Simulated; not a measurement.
Start of a relaxation of (GaP)6/(InP)4 zinc blende (110) superlattice on GaP:

```xyz
20
Lattice="3.8939 0.0000 0.0000 0.0000 5.5049 0.0000 0.0000 0.0000 20.5507" Properties=species:S:1:pos:R:3 pbc="T T T"
Ga     0.0000     0.0000     0.0000
P      1.9469     1.3762     0.0000
Ga     1.9469     2.7525     1.9469
P      0.0000     4.1287     1.9469
Ga     0.0000     0.0000     3.8939
P      1.9469     1.3762     3.8939
Ga     1.9469     2.7525     5.8408
P      0.0000     4.1287     5.8408
Ga     0.0000     0.0000     7.7878
P      1.9469     1.3762     7.7878
Ga     1.9469     2.7525     9.7347
P      0.0000     4.1287     9.7347
In     0.0000     0.0000    11.8168
P      1.9469     1.3762    11.8168
In     1.9469     2.7525    14.0341
P      0.0000     4.1287    14.0341
In     0.0000     0.0000    16.2513
P      1.9469     1.3762    16.2513
In     1.9469     2.7525    18.4686
P      0.0000     4.1287    18.4686
```

Computed with PBE (plane waves to 420 eV, PAW). Spin–orbit coupling is left out. Its k-point mesh 6×5×1, Fermi–Dirac width 0.01 eV.

Held fixed: cell quantities a, b, angles; free forces relaxed under 0.02 eV/Å.

Problem. What does it relax into, and how much energy is released?

Solution. The energy falls by 0.684 eV, and the end has space group Pmn2_1, which the start had and the run cannot lower.

```xyz
20
Lattice="3.8939 0.0000 0.0000 0.0000 5.5049 0.0000 0.0000 0.0000 20.6259" Properties=species:S:1:pos:R:3 pbc="T T T"
Ga     0.0000    -0.0301     0.0248
P      1.9469     1.3117     0.0578
Ga     1.9469     2.7081     1.9790
P      0.0000     4.0744     1.9544
Ga     0.0000    -0.0489     3.9018
P      1.9469     1.3263     3.9206
Ga     1.9469     2.7036     5.8686
P      0.0000     4.0788     5.8497
Ga     0.0000    -0.0444     7.7914
P      1.9469     1.3220     7.8159
Ga     1.9469     2.7224     9.7455
P      0.0000     4.0641     9.7126
In     0.0000    -0.0281    11.8384
P      1.9469     1.5372    11.7974
In     1.9469     2.7437    14.0494
P      0.0000     4.2966    14.0951
In     0.0000    -0.0088    16.3468
P      1.9469     1.5441    16.3011
In     1.9469     2.7244    18.5578
P      0.0000     4.2896    18.5988
```
